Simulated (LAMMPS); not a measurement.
Consider BN (zinc blende), 1000 atoms, at 3360 K and 0 GPa, heated as the crystal in molecular dynamics.

Method: classical MD, pair style tersoff, file BNC.tersoff, run in LAMMPS.

| angle (°) | probability per degree, N-B-N |
|---|---|
| 70.50 | 0.0000 |
| 73.50 | 0.0001 |
| 76.50 | 0.0002 |
| 79.50 | 0.0005 |
| 82.50 | 0.0013 |
| 85.50 | 0.0025 |
| 88.50 | 0.0046 |
| 91.50 | 0.0079 |
| 94.50 | 0.0138 |
| 97.50 | 0.0204 |
| 100.5 | 0.0272 |
| 103.5 | 0.0339 |
| 106.5 | 0.0395 |
| 109.5 | 0.0410 |
| 112.5 | 0.0378 |
| 115.5 | 0.0326 |
| 118.5 | 0.0255 |
| 121.5 | 0.0182 |
| 124.5 | 0.0117 |
| 127.5 | 0.0070 |
| 130.5 | 0.0040 |
| 133.5 | 0.0018 |
| 136.5 | 0.0009 |
| 139.5 | 0.0004 |
| 142.5 | 0.0002 |
| 145.5 | 0.0001 |
| 148.5 | 0.0001 |
| 151.5 | 0.0000 |

The data show:
- state found: crystal; no diffusion seen in 30 ps
- most common N-B-N angle: in the 3° bin centred on 109.5° (mean of all 109°)

Caution: the potential BNC.tersoff is fitted to single layers, not to bulk phases. Caution: with BNC.tersoff the 0 K volume of this crystal (5.33 Å³ per atom) is well below the measured one. Caution: in nature this polymorph isn't the stable one over the whole range of temperature at this pressure, and short runs keep a crystal in its starting form. Caution: a run this short can hold a crystal over, or a liquid under, the potential's melting point.
